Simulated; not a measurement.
```yaml
crystal:
  lattice:
    - [0.00000, 4.26363, 4.26363]
    - [4.26363, 0.00000, 4.26363]
    - [4.26363, 4.26363, 0.00000]
  atoms:
    - { symbol: Mg, position: [0.00000, 0.00000, 0.00000] }
    - { symbol: Zn, position: [0.00000, 0.00000, 0.50000] }
    - { symbol: Mg, position: [0.00000, 0.50000, 0.00000] }
    - { symbol: Mg, position: [0.00000, 0.50000, 0.50000] }
    - { symbol: Mg, position: [0.50000, 0.00000, 0.00000] }
    - { symbol: Mg, position: [0.50000, 0.00000, 0.50000] }
    - { symbol: Mg, position: [0.50000, 0.50000, 0.00000] }
    - { symbol: Mg, position: [0.50000, 0.50000, 0.50000] }
    - { symbol: O, position: [0.25292, 0.25292, 0.24708] }
    - { symbol: O, position: [0.25000, 0.25000, 0.75000] }
    - { symbol: O, position: [0.25292, 0.74708, 0.24708] }
    - { symbol: O, position: [0.25292, 0.74708, 0.75292] }
    - { symbol: O, position: [0.74708, 0.25292, 0.24708] }
    - { symbol: O, position: [0.74708, 0.25292, 0.75292] }
    - { symbol: O, position: [0.75000, 0.75000, 0.25000] }
    - { symbol: O, position: [0.74708, 0.74708, 0.75292] }
```

The mixing enthalpy is taken against the end members in the rock salt type (which need not be the stable form of ZnO), relaxed in the same cell and mesh.

Level of theory: PBE (plane waves to 420 eV, PAW). Spin–orbit coupling is left out; PBE gaps are too small against experiment. Its k-point mesh 4×4×4, Fermi–Dirac width 0.01 eV.

Question: The cell above is already relaxed. Work out its composition, order, volume and bond lengths from the lattice and positions shown, and predict its mixing enthalpy and gap.

Answer: A 16-atom cell of (Mg,Zn)O started in the rock salt structure, site fractions Mg 0.875, Zn 0.125, short-range order -0.14 in the first shell of the mixed sites (0 is random, a negative value favours unlike neighbours), space group Fm-3m at the end, an ordered arrangement that its symmetry holds.
* **volume per atom**: 9.69 Å³
* **Mg–O bonds**: 2.128 Å on average, from 2.107 to 2.132 (42)
* **O–Zn bonds**: 2.157 Å on average, from 2.157 to 2.157 (6)
* **mixing enthalpy per site of the mixed sublattice**: -5 meV
* **departure of the mean lattice parameter from Vegard's line**: under 0.15 %, inside the noise of the relaxations
* **PBE gap over the mesh and listed points off it**: 3.64 eV
